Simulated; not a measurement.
CaMoO4 (I4₁/a, No. 88), treated with r²SCAN-D4 (plane waves, PAW).

Run with plane-wave cutoff 500 eV, 10×10×10 k mesh, gaussian smearing 0.02 eV, no spin polarisation, scalar-relativistic PAW data made under PBE.

Cell (relaxed at this level; an interatomic distance lies near a switch of the D4 dispersion term, which can move the cell):

Space group I4₁/a, origin choice 1 (No. 88); a = 5.209 Å, b = 5.209 Å, c = 11.332 Å, α = 90.00°, β = 90.00°, γ = 90.00°

```csv
atom,site,symmetry,x,y,z
Ca,4b,-4..,0.0000,0.0000,0.5000
Mo,4a,-4..,0.0000,0.0000,0.0000
O,16f,1,0.2428,0.1517,0.0851
```
(The calculation used a cell of 12 atoms; values per cell refer to that cell.)

Question: Estimate the band gap that the calculation returns.

Answer: 
- band gap: 3.80 eV (on the SCF k mesh)

Spin–orbit coupling is not included.

Computed values are for the static lattice.
